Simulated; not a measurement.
Start of a relaxation of (CdS)6/(CdSe)6 wurtzite (0001) superlattice on CdSe +1.0%:

```yaml
crystal:
  lattice:
    - [4.42663, 0.00000, 0.00000]
    - [-2.21332, 3.83357, 0.00000]
    - [0.00000, 0.00000, 41.05759]
  atoms:
    - { symbol: Cd, position: [0.33333, 0.66667, 0.00000] }
    - { symbol: S, position: [0.33333, 0.66667, 0.06027] }
    - { symbol: Cd, position: [0.66667, 0.33333, 0.08014] }
    - { symbol: S, position: [0.66667, 0.33333, 0.14041] }
    - { symbol: Cd, position: [0.33333, 0.66667, 0.16029] }
    - { symbol: S, position: [0.33333, 0.66667, 0.22056] }
    - { symbol: Cd, position: [0.66667, 0.33333, 0.24043] }
    - { symbol: S, position: [0.66667, 0.33333, 0.30070] }
    - { symbol: Cd, position: [0.33333, 0.66667, 0.32058] }
    - { symbol: S, position: [0.33333, 0.66667, 0.38085] }
    - { symbol: Cd, position: [0.66667, 0.33333, 0.40072] }
    - { symbol: S, position: [0.66667, 0.33333, 0.46099] }
    - { symbol: Cd, position: [0.33333, 0.66667, 0.48087] }
    - { symbol: Se, position: [0.33333, 0.66667, 0.54593] }
    - { symbol: Cd, position: [0.66667, 0.33333, 0.56739] }
    - { symbol: Se, position: [0.66667, 0.33333, 0.63245] }
    - { symbol: Cd, position: [0.33333, 0.66667, 0.65391] }
    - { symbol: Se, position: [0.33333, 0.66667, 0.71898] }
    - { symbol: Cd, position: [0.66667, 0.33333, 0.74043] }
    - { symbol: Se, position: [0.66667, 0.33333, 0.80550] }
    - { symbol: Cd, position: [0.33333, 0.66667, 0.82696] }
    - { symbol: Se, position: [0.33333, 0.66667, 0.89202] }
    - { symbol: Cd, position: [0.66667, 0.33333, 0.91348] }
    - { symbol: Se, position: [0.66667, 0.33333, 0.97854] }
```

Method: PBE (plane waves to 420 eV, PAW). No spin–orbit coupling. Its k-point mesh 6×6×1, Fermi–Dirac width 0.01 eV.

Held fixed: cell quantities a, b, angles; free forces relaxed under 0.02 eV/Å.

Question: What does it relax into, and how much energy is released?

Answer: The energy falls by 0.217 eV, and the end has space group P3m1, which the start had and the run cannot lower.

```yaml
crystal:
  lattice:
    - [4.42663, 0.00000, 0.00000]
    - [-2.21332, 3.83357, 0.00000]
    - [0.00000, 0.00000, 40.81660]
  atoms:
    - { symbol: Cd, position: [0.33333, 0.66667, 0.00009] }
    - { symbol: S, position: [0.33333, 0.66667, 0.06333] }
    - { symbol: Cd, position: [0.66667, 0.33333, 0.08001] }
    - { symbol: S, position: [0.66667, 0.33333, 0.14318] }
    - { symbol: Cd, position: [0.33333, 0.66667, 0.15973] }
    - { symbol: S, position: [0.33333, 0.66667, 0.22292] }
    - { symbol: Cd, position: [0.66667, 0.33333, 0.23949] }
    - { symbol: S, position: [0.66667, 0.33333, 0.30269] }
    - { symbol: Cd, position: [0.33333, 0.66667, 0.31925] }
    - { symbol: S, position: [0.33333, 0.66667, 0.38246] }
    - { symbol: Cd, position: [0.66667, 0.33333, 0.39900] }
    - { symbol: S, position: [0.66667, 0.33333, 0.46220] }
    - { symbol: Cd, position: [0.33333, 0.66667, 0.47874] }
    - { symbol: Se, position: [0.33333, 0.66667, 0.54489] }
    - { symbol: Cd, position: [0.66667, 0.33333, 0.56559] }
    - { symbol: Se, position: [0.66667, 0.33333, 0.63175] }
    - { symbol: Cd, position: [0.33333, 0.66667, 0.65253] }
    - { symbol: Se, position: [0.33333, 0.66667, 0.71864] }
    - { symbol: Cd, position: [0.66667, 0.33333, 0.73941] }
    - { symbol: Se, position: [0.66667, 0.33333, 0.80551] }
    - { symbol: Cd, position: [0.33333, 0.66667, 0.82627] }
    - { symbol: Se, position: [0.33333, 0.66667, 0.89235] }
    - { symbol: Cd, position: [0.66667, 0.33333, 0.91313] }
    - { symbol: Se, position: [0.66667, 0.33333, 0.97922] }
```
